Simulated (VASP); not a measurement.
# BN: stress against strain

BN (zinc blende, F-43m, 5.869 Å³/atom and stress up to 0.28 GPa in the relaxed cell, cube axes along x, y and z) under a strain ε along a cube axis (axis z), the other axes held. PBEsol in VASP (plane waves, PAW), 600 eV, 14×14×14 Γ-centred mesh, Gaussian smearing 0.05 eV; ions are relaxed, or left where forces stay under 0.02 eV/Å, within the symmetry of each cell. Stress is positive for a compressed cell.

Here s stands for strain and y for stress zz.

```
strain (%)  stress zz (GPa)
----------  ---------------
-1.50                 11.81
-1.00                  7.74
-0.50                  3.71
0.00                  -0.28
0.50                  -4.23
1.00                  -8.13
1.50                 -11.98
3.00                      ?
```

The 7 complete rows are fitted with a straight line, y against s. Means: s 0, y -0.194. About the means, the sum of products is -55.525 and the sum of squares of s is 7.0000; the slope is their ratio. Least squares gives y = -0.194 - 7.9321·s. Residuals (row less fit): 0.106, 0.002, -0.062, -0.086, -0.070, -0.004, 0.112; standard error 0.089 (degrees of freedom: 5). The slope gives the elastic constant C11 = 793 ± 3 GPa (± standard error of the fit, which holds the terms cut off).

**Question.** What does the fit predict for y at s = 3.00, and how far is the calculated value from it?

**Answer.** y = -0.194 - 7.9321 × 3.0 = -23.990 GPa. The calculation gives -23.29 GPa, 0.700 GPa above the prediction (2.0 % of the range of y in the table). The row lies outside the fitted rows, so this is an extrapolation. From the scatter of the fitted rows alone, a prediction at this place has a standard error of 0.139 GPa, so the miss is 5.0 times that.

A polynomial of degree 2 through the 12 other runs of the series gives -23.29 there, so most of the miss is curvature that the fit leaves out. Rows are the converged runs of the series near zero and its far end, less any whose ions stayed unrelaxed beside relaxed ones; series whose fitted rows scatter by over a few per cent of the range, as at a crossing or softening among them, aren't shown in this form. Most that stay on the fit to the last digits aren't either.
